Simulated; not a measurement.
Consider Ni3Sn2S2 (space group R-3m, No. 166; a = 5.424 Å, c = 13.031 Å (hexagonal axes); non-magnetic).

All numbers come from PBEsol (PAW, spin-orbit coupling left out).

For the base:

The density comes out as 7.17 g/cm³. The c/a ratio is 2.402 and the shortest interatomic distance is 2.163 Å.

Perturbation: cell and atoms relaxed at a pressure of 1.5 GPa.

**Question.** Estimate the effect on the density, c/a ratio and shortest interatomic distance.

**Answer.** The density grows by 0.12 g/cm³ (7.17 g/cm³ → 7.29 g/cm³); the c/a ratio goes up by 0.009 (2.402 → 2.411); the shortest interatomic distance hardly moves (2.163 Å against 2.161 Å).

Load acts through the strain it causes; cell and atoms are relaxed under it. Whether these cells are dynamically stable was not tested. Seeded moments were not kept for the base. All final runs are without spin polarisation.
